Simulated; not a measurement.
Substrate model: beta-cristobalite SiO2(100) with geminal silanols, 2x2 cell, lowest Si atoms H-capped and held; cell 10.3 x 10.3 Å; in-plane lattice constant set by hand; about 5 Å thick over the host's atoms, 20 atoms held. All values below come from PBE-D3(BJ) (plane waves to 420 eV, PAW). k mesh 1 x 1 x 1. The slab states were run without spin polarisation. Slab thickness, cell and mesh are as stated and are not converged limits. No zero-point or entropy terms are included. Each state was relaxed from one prepared geometry.

One AlH3 a cell is brought to beta-cristobalite SiO2(100) with geminal silanols. Relaxed result near the molecule:

```csv
atom,x (Å),y (Å),z (Å)
Si(2),5.268,10.709,5.756
O(17),4.846,9.444,4.794
O(19),5.719,6.850,4.853
O(36),1.545,10.324,6.565
H(37),1.707,9.429,6.951
H(45),3.118,10.899,6.577
O(46),6.602,10.289,6.636
H(47),6.399,9.533,7.226
O(50),3.966,5.951,6.635
H(51),3.047,5.538,6.480
Al(a0),3.835,7.396,7.952
H(a1),3.667,6.625,9.338
H(a2),5.234,8.158,7.674
H(a3),2.509,8.150,7.407
```

Question: What is the adsorption energy against the free AlH3 and the slab before, and how much of it is dispersion?

Answer: -1.49 eV (negative: bound); the D3 term gives -0.29 eV of it. Bonds to the surface: O(50)-Al(a0) 1.96 Å.

Here AlH3 is the monomer. The cristobalite slab is an idealised model of a hydroxylated silica surface, not a relaxed bulk phase.
